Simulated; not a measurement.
## The hole barrier against the guest's electronegativity: C49 TiSi2 (0 1 0) on silicon (0 0 1)

Periodic stacks without vacuum, C49 TiSi2 (0 1 0) on silicon (0 0 1); both interfaces of a cell carry the change, in one in-plane cell and from one registry, and each cell is one relaxation from one start. Barriers are from the Fermi level to the substrate's bulk edges by the potential line-up, at PBE.

Plane-wave PAW runs of the program, PBE at 420 eV, without spin–orbit coupling or a Hubbard term. The relaxations are without spin polarisation. The cells are models built for this series, cut from the relaxed bulk crystals, not measured interface structures. A relaxation keeps the symmetry of its start, so reconstructions that lower it weren't open to the cells that start above P1.

The cell without guest atoms has 0.30 eV.

This series is shown because its other rows lie near a line; not every series does.

| cell | Pauling electronegativity | hole barrier (eV) |
|---|---|---|
| Ga on 2 of 4 substrate sites at each interface | 1.81 | 0.09 |
| B on 2 of 4 substrate sites at each interface | 2.04 | ? |
| Sb on 2 of 4 substrate sites at each interface | 2.05 | 0.50 |
| As on 2 of 4 substrate sites at each interface | 2.18 | 0.51 |
| P on 2 of 4 substrate sites at each interface | 2.19 | 0.51 |

Fit a straight line to the 4 rows with values and predict the withheld one.

The means are 2.058 and 0.402 eV; Σ(x − x̄)(y − ȳ) = 0.1040 and Σ(x − x̄)² = 0.0939, so the slope is 1.108 eV per unit, and the rows scatter about the line by 0.061 eV (root mean square). At 2.04 the line gives 0.402 + (1.108) × (-0.018) = 0.38 eV. The run itself gave 0.16 eV, -0.22 eV from the line. The slope rests on the Ga row alone: Sb, As and P lie at 0.50 to 0.51 eV whatever their electronegativity. The rows sort by valence instead. Ga and B, acceptors in silicon, lie below the cell without guests, and the donors Sb, As and P lie above it.
